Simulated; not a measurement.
Worked example: self-consistent single point of BaTiO3 (P4mm, 5 atoms in the cell) in the unnamed code.

Method of the run: PBE+U, PAW files (plane waves; the unnamed code).

```
CELL_PARAMETERS angstrom
      3.95606     0.00000     0.00000
      0.00000     3.95606     0.00000
      0.00000     0.00000     4.06738
ATOMIC_POSITIONS crystal
  Ba 0.50000 0.50000 0.58254
  Ti 0.00000 0.00000 0.10004
  O  0.00000 0.50000 0.06422
  O  0.50000 0.00000 0.06422
  O  0.00000 0.00000 0.54897
```

Reference input (self-consistent single point, DFT, PBE, plane waves, PAW files): kpoints.mp_grid.grid = 6 6 6; hamiltonian.xc = pbe; hamiltonian.pseudopotentials = {kind: paw} (the program's default PAW files); scf.occupations.method = fixed. This run's input differs from it in these lines:

Unnamed-code input:
```diff
@@ -17,2 +17,6 @@
   pseudopotentials: { paw: { folder: ./paw }, kind: paw }
+  hubbard:
+    sites:
+      - { species: Ti, l: d, u_eff: 4.0 }
+    projectors: ortho-atomic
 scf:
```

Output (repeated stretches shortened):

```
SCF iter   1: F=—  HF=-10156.858414 eV  |F-HF|=—  |Δ(HF+E_count)|=         —  Δρ=5.95e-2  dr2=3.26e0  ethr=3.10e-3  ⟨swp⟩=4.8  Hψ=3902  notcnv=0  defer=77
all-band conjugate gradients solve this SCF's bands
preconditioner: auto → Resta (q_TF=auto, 2.525 Å⁻¹)
SCF iter   2: F=—  HF=-10156.303541 eV  |F-HF|=—  |Δ(HF+E_count)|=   5.55e-1  Δρ=3.03e-2  dr2=5.82e-1  ethr=3.10e-3  ⟨swp⟩=3.0  Hψ=2354  notcnv=0  defer=47
   [... lines left out ...]
SCF iter   6: F=—  HF=-10156.244884 eV  |F-HF|=—  |Δ(HF+E_count)|=   6.10e-4  Δρ=7.53e-4  dr2=3.30e-4  ethr=3.51e-6  ⟨swp⟩=2.0  Hψ=1642  notcnv=0  defer=114
SCF iter   7: F=—  HF=-10156.244875 eV  |F-HF|=—  |Δ(HF+E_count)|=   9.42e-6  Δρ=2.79e-4  dr2=6.03e-5  ethr=8.25e-7  ⟨swp⟩=2.0  Hψ=1386  notcnv=0  defer=52
SCF iter   8: F=—  HF=-10156.244875 eV  |F-HF|=—  |Δ(HF+E_count)|=   2.84e-7  Δρ=6.95e-5  dr2=2.56e-6  ethr=1.51e-7  ⟨swp⟩=2.1  Hψ=1636  notcnv=0  defer=115
SCF iter   9: F=-10156.244876 eV  HF=-10156.244876 eV  |F-HF|=6.26e-8  |Δ(HF+E_count)|=   1.03e-6  Δρ=1.08e-5  dr2=9.41e-8  ethr=2.50e-10  ⟨swp⟩=8.9  Hψ=5834  notcnv=0
SCF 1 converged in 9 iterations: F = -10156.244876 eV  dr2 = 9.41e-8
Free energy (F): -10156.244876 eV
Internal energy: -10156.244876 eV  (E = F + TS)
E sigma→0 (E₀):  -10156.244876 eV
Fermi energy:    10.681814 eV
--- Forces (eV/Å), atoms counted from 1 ---
  atom   1  Ba    -0.00000000     0.00000000     0.03657189
  atom   2  Ti     0.00000000     0.00000000    -0.43470505
  atom   3  O     -0.00000000     0.00000000    -0.05095908
  atom   4  O      0.00000000     0.00000000    -0.05095908
  atom   5  O      0.00000000     0.00000000     0.50000408
--- Stress (GPa, compression-positive) ---
        7.296061       0.000000      -0.000000
        0.000000       7.296061       0.000000
       -0.000000       0.000000       7.431986
  P = ⅓ Tr σ = 7.3414 GPa (73.414 kbar)
  The stress holds the Pulay correction. Without it, at fixed plane waves, as pw.x and ABINIT print it: P = 6.9572 GPa
Occupation matrices written to occupation_matrices
```

The run converged in 9 iterations. Against the reference run the pressure goes from 5.98 to 7.34 GPa, the largest force goes from 0.223 to 0.500 eV/Å and the gap on the mesh goes from 1.900 to 2.385 eV.

The starting cell comes from a database of computed structures (which also holds hypothetical and non-ambient phases and stackings), without a prior relaxation at this level. Its lattice was rescaled by a random factor within 2.5 % of one. Spin polarisation is off. The U value is a test value, applied to the formally empty d shell of Ti⁴⁺. With a pressure of about 7 GPa the cell is away from its equilibrium volume at this level. The unnamed code's pressure includes its estimate of the finite-basis (Pulay) stress.
